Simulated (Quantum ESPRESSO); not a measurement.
Worked example: self-consistent single point of Cr (Im-3m, 1 atom in the cell) in Quantum ESPRESSO.

Method: PBE, SSSP 1.1.2 precision (PBE) pseudopotentials (plane waves; Quantum ESPRESSO).

```yaml
crystal:
  lattice:
    - [1.44835, 1.44835, 1.44835]
    - [-1.44835, 1.44835, 1.44835]
    - [-1.44835, -1.44835, 1.44835]
  atoms:
    - { symbol: Cr, position: [0.00000, 0.00000, 0.00000], spin: 3.0 }
```
(The spins are starting values, not results.)

Reference input (self-consistent single point, DFT, PBE, plane waves, GBRV 1.5 ultrasoft (PBE) pseudopotentials): ecutwfc = 50 Ry; ecutrho = 400 Ry; occupations = smearing; smearing = fermi-dirac; degauss = 0.0099958 Ry; nspin = 2; potentials = {Cr: cr_pbe_v1.5.uspp.F.UPF}; K_POINTS = automatic 11 11 11 0 0 0; conv_thr = 1e-10 Ry; mixing_beta = 0.2. This run's input differs from it in these lines:

```diff
@@ -13,4 +13,4 @@
   ntyp = 1
-  ecutwfc = 50
-  ecutrho = 400
+  ecutwfc = 65
+  ecutrho = 520
   occupations = 'smearing'
```

The potential is the same: for Cr, both sets use the file cr_pbe_v1.5.uspp.F.UPF, so only the cutoffs change.

The program printed (abridged):

```
     Self-consistent Calculation

     iteration #  1     ecut=    65.00 Ry     beta= 0.20

---- Real-time Memory Report at c_bands before calling an iterative solver
            97 MiB given to the printing process from OS
            32 MiB allocation reported by mallinfo(arena+hblkhd)
------------------

     negative rho (up, down):  3.817E-04 3.059E-04

     total energy              =    -175.45749614 Ry
     estimated scf accuracy    <       2.20295604 Ry

     total magnetization       =     0.54 Bohr mag/cell
     absolute magnetization    =     0.55 Bohr mag/cell

     iteration #  2     ecut=    65.00 Ry     beta= 0.20

   [... lines left out ...]
     estimated scf accuracy    <          5.0E-10 Ry

     total magnetization       =     0.00 Bohr mag/cell
     absolute magnetization    =     0.00 Bohr mag/cell

     iteration # 17     ecut=    65.00 Ry     beta= 0.20

---- Real-time Memory Report at c_bands before calling an iterative solver
           119 MiB given to the printing process from OS
            41 MiB allocation reported by mallinfo(arena+hblkhd)
------------------

     negative rho (up, down):  2.972E-04 2.972E-04

     Magnetic moment per site  (integrated on atomic sphere of radius R)
     atom   1 (R=0.357)  charge= 12.2572  magn=  0.0000
     End of self-consistent calculation

     the Fermi energy is    18.3403 ev

!    total energy              =    -175.49333172 Ry
     estimated scf accuracy    <          7.0E-11 Ry
     smearing contrib. (-TS)   =      -0.00405709 Ry
     internal energy E=F+TS    =    -175.48927463 Ry

     total magnetization       =     0.00 Bohr mag/cell
     absolute magnetization    =     0.00 Bohr mag/cell

     convergence has been achieved in  17 iterations

     negative rho (up, down):  2.972E-04 2.972E-04

     Forces acting on atoms (cartesian axes, Ry/au):

     atom    1 type  1   force =     0.00000000    0.00000000    0.00000000

     Total force =     0.000000     Total SCF correction =     0.000000

     negative rho (up, down):  2.972E-04 2.972E-04
          total   stress  (Ry/bohr**3)                   (kbar)     P=     -114.48
  -0.00077821  -0.00000000   0.00000000         -114.48       -0.00        0.00
  -0.00000000  -0.00077821  -0.00000000           -0.00     -114.48       -0.00
   0.00000000  -0.00000000  -0.00077821            0.00       -0.00     -114.48

   JOB DONE.
```

The run converged in 17 iterations. Against the reference run the pressure hardly changes (-11.37 to -11.45 GPa).

The starting cell was generated: Cr placed on the bcc structure, its known phase, without a prior relaxation. Its lattice was rescaled by a random factor within 2.5 % of one. The starting moments vanished: the run ended non-magnetic, which need not be the lowest state, as a one-atom cell can't hold chromium's antiferromagnetic order. With a pressure of about -11 GPa the cell is away from its equilibrium volume at this level.
